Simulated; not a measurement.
We look at the energy of configuration A over configuration B. The value is E(A) − E(B).

Cell A: a stack of composition HfSi2As4 on the in-plane vectors of As (R-3m) (0001), but not a cut of that crystal, 7 atoms, hexagonal cell of 3.78 Å (12.4 Å²), symmetry P-3m1, 9.8 Å thick under 16 Å of vacuum, so it may be strained; planes from bottom to top: As | Si | As | Hf | As | Si | As; foreign atoms: Hf bound to 6 As at 2.67 Å; two times Si bound to 4 As at 2.31–2.42 Å; a model cell; spin state with PBE: run without spin, k-point mesh 9×9×1.
```
CELL_PARAMETERS angstrom
      3.78374     0.00000     0.00000
     -1.89187     3.27682     0.00000
      0.00000     0.00000    25.62263
ATOMIC_POSITIONS crystal
  Hf 0.33333 0.66667 0.50000
  As 0.66667 0.33333 0.56004
  Si 0.66667 0.33333 0.65034
  As 0.00000 0.00000 0.69085
  As 0.00000 0.00000 0.43996
  Si 0.00000 0.00000 0.34966
  As 0.66667 0.33333 0.30915
```

Cell B: a stack of composition HfSi2As4 on the in-plane vectors of As (R-3m) (0001), but not a cut of that crystal, 7 atoms, hexagonal cell of 3.78 Å (12.4 Å²), symmetry P-6m2, 9.8 Å thick under 16 Å of vacuum, so it may be strained; planes from bottom to top: As | Si | As | Hf | As | Si | As; foreign atoms: Hf bound to 6 As at 2.68 Å; two times Si bound to 4 As at 2.32–2.42 Å; a model cell; spin state with PBE: run without spin, k-point mesh 9×9×1.
```
CELL_PARAMETERS angstrom
      3.78374     0.00000     0.00000
     -1.89187     3.27682     0.00000
      0.00000     0.00000    25.62263
ATOMIC_POSITIONS crystal
  Hf 0.33333 0.66667 0.50000
  As 0.66667 0.33333 0.56057
  Si 0.66667 0.33333 0.65122
  As 0.00000 0.00000 0.69208
  As 0.66667 0.33333 0.43943
  Si 0.66667 0.33333 0.34878
  As 0.00000 0.00000 0.30792
```

Plane-wave PAW calculations with the program, its default PAW set, cutoff 420 eV, 500 eV for r2SCAN. The structures are at rest with PBE+D3(BJ), within the held lattices; other levels are single points on them. Neutral cells; Fermi-Dirac smearing of at most 0.05 eV in the solids, energies taken to zero width. The lattices are those relaxed with PBE+D3(BJ) or held as stated, so at other levels the solids can be strained, which adds to the spread. A dispersion term (D3(BJ), or D4 for r2SCAN) was computed beside these levels and is taken off wherever the name lacks it. Static lattices, no vibrational contributions. No structure search was made; lower ones may exist. The runs are scalar-relativistic, without spin-orbit coupling. No correction for cell size. The state moves with the level: B is free of partly filled levels with r2SCAN but metallic or partly filled with PBE. The state moves with the level: B is free of partly filled levels with r2SCAN+D4 but metallic or partly filled with PBE. Cell A has symmetry P-3m1 and got no random move, so less symmetric positions, which may lie lower, weren't tried. Cell B has symmetry P-6m2 and got no random move, so less symmetric positions, which may lie lower, weren't tried.

Q: Estimate the value that r2SCAN returns for this input.

A: -0.16 eV for A less B, so A lies lower.

Q: List the value at the remaining levels and say how far they part.

A: 
```tsv
Functional	value (eV)	less r2SCAN
PBE	-0.18	-0.02
PBE+D3(BJ)	-0.19	-0.03
r2SCAN+D4	-0.16	0.00
```

The levels span only 0.03 eV, and all of them put A lower.
